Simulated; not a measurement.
Starting geometry of a relaxation of a model of amorphous Si18Ba6O42, as a machine-learned potential (CHGNet) left it. It is a model cell: composition and starting density were chosen by hand, and all elements were melted together.

```
CELL_PARAMETERS angstrom
     10.15276     0.00000     0.00000
      0.00000    10.15276     0.00000
      0.00000     0.00000    10.15276
ATOMIC_POSITIONS crystal
  Si 0.37418 0.67949 0.18739
  Si 0.56088 0.60291 0.98202
  Si 0.35339 0.41115 0.89030
  Si 0.09147 0.93208 0.63763
  Si 0.14296 0.62339 0.00397
  Si 0.84189 0.76226 0.69899
  Si 0.32254 0.95534 0.43510
  Si 0.00504 0.21495 0.58870
  Si 0.48125 0.21662 0.47738
  Si 0.48685 0.70279 0.45845
  Si 0.85111 0.57048 0.94593
  Si 0.31698 0.96371 0.15412
  Si 0.26523 0.38240 0.59972
  Si 0.46673 0.17537 0.02696
  Si 0.10523 0.92026 0.93085
  Si 0.78140 0.64794 0.43273
  Si 0.90188 0.36442 0.33528
  Si 0.66680 0.20861 0.22133
  Ba 0.71836 0.91514 0.00449
  Ba 0.98646 0.25716 0.98614
  Ba 0.46609 0.89840 0.73627
  Ba 0.76312 0.99778 0.46180
  Ba 0.68828 0.38638 0.68071
  Ba 0.10381 0.62572 0.39269
  O  0.15509 0.26531 0.56991
  O  0.85925 0.69821 0.84650
  O  0.58050 0.16375 0.58992
  O  0.13559 0.76042 0.92228
  O  0.47490 0.57999 0.11819
  O  0.74202 0.88386 0.70373
  O  0.96536 0.97953 0.96952
  O  0.54191 0.74164 0.91315
  O  0.50287 0.47973 0.88804
  O  0.39805 0.35168 0.50751
  O  0.20153 0.52294 0.58470
  O  0.99163 0.57471 0.03286
  O  0.41006 0.83118 0.14527
  O  0.48073 0.65859 0.60589
  O  0.03862 0.40033 0.26941
  O  0.80442 0.29608 0.22393
  O  0.51108 0.07204 0.91707
  O  0.40465 0.09552 0.15659
  O  0.90674 0.25904 0.46268
  O  0.21528 0.97826 0.03374
  O  0.32403 0.34875 0.74829
  O  0.99381 0.80472 0.64735
  O  0.93009 0.23994 0.72372
  O  0.62964 0.67799 0.38580
  O  0.24089 0.94188 0.29636
  O  0.01393 0.05001 0.56147
  O  0.82035 0.49468 0.39510
  O  0.22352 0.89483 0.54928
  O  0.79311 0.64157 0.59893
  O  0.46002 0.86973 0.44802
  O  0.15239 0.97173 0.78157
  O  0.23131 0.51129 0.93000
  O  0.36449 0.10594 0.45265
  O  0.59418 0.25698 0.08538
  O  0.35240 0.28730 0.99321
  O  0.21835 0.65161 0.14596
  O  0.57226 0.24869 0.34674
  O  0.37463 0.65440 0.34644
  O  0.83977 0.43034 0.87869
  O  0.70491 0.05454 0.22038
  O  0.71646 0.59365 0.03463
  O  0.87658 0.76092 0.37847
```

Calculation: PBE, scalar-relativistic without spin-orbit coupling (plane waves to 420 eV, PAW). Sampling: the zone centre alone; Fermi-Dirac width 0.02 eV; no spin polarisation. The cell may change its volume and shape.

Neighbours within Si-Si 2.60 Å, Si-Ba 3.59 Å, Si-O 1.92 Å, Ba-Ba 4.73 Å, Ba-O 3.00 Å, O-O 1.58 Å count as bonded. Two cations that share two anions don't count as bonded, nor two that share one unless they lie closer than Si-Si 2.38 Å, Si-Ba 3.49 Å, Ba-Ba 4.60 Å.

Task: What does the relaxation do?

Result: The energy falls by 10 meV/atom in 14 steps, and the largest force component goes from 0.24 to 0.022 eV/Å. The run converged. The volume changes by +2.6 %, to 1074.1 Å³ (the energy change holds a step of up to some meV/atom where a fresh plane-wave basis is taken at the new cell). Stress components of up to 0.0 GPa stay. Mean coordination at one set of cut-offs (Ba counts O alone; Si also counts close Ba atoms, so its figure is not its number of O neighbours): Si 4.33 to 4.22, Ba 4.50 to 4.17, O 2.36 to 2.31.

Task: Which 6 atoms move most, and how (Å, apart from the cell's own change and a common shift)?

Result: 
```tsv
atom	dx	dy	dz
O38	-0.40	0.33	-0.05
O25	0.12	-0.20	0.37
O39	0.00	0.19	0.29
O35	-0.23	-0.22	-0.04
O45	0.22	0.23	-0.02
Ba20	0.00	-0.09	-0.30
```
